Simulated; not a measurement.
A geometry from early in the relaxation of a constructed model of the (110) surface of bcc W, a layer of Ti in place of the third plane (bottom of the slab: a bare face, its two planes held).

```
CELL_PARAMETERS angstrom
      2.75768     0.00000     0.00000
     -0.91923     2.59996     0.00000
      0.00000     0.00000    27.50000
ATOMIC_POSITIONS crystal
  W  0.50000 0.50000 0.29574
  W  0.00000 0.00000 0.37762
  W  0.50000 0.50000 0.45916
  Ti 0.00000 0.00000 0.54094
  W  0.50000 0.50000 0.62413
  W  0.00000 0.00000 0.70111
```

Set-up: 6 atoms, 11.2 Å thick at the start with caps and adatoms (thin: gaps and levels are the slab's own); mesh 14x14x1; 0.1 eV smearing; dipole correction on; one frame; held to the start's symmetry, so lower structures may exist; no spin, no spin-orbit, no U.

Question: Which of the free atoms feel forces over three tenths of the largest in PBE run with an electronic-structure code, and what are they? Held atoms (counted from 1): 1, 2.

Answer: 

| atom | Fx (eV/Å) | Fy | Fz |
|---|---|---|---|
| W5 | 0.00 | 0.00 | -0.39 |
| W6 | 0.00 | 0.00 | 0.37 |
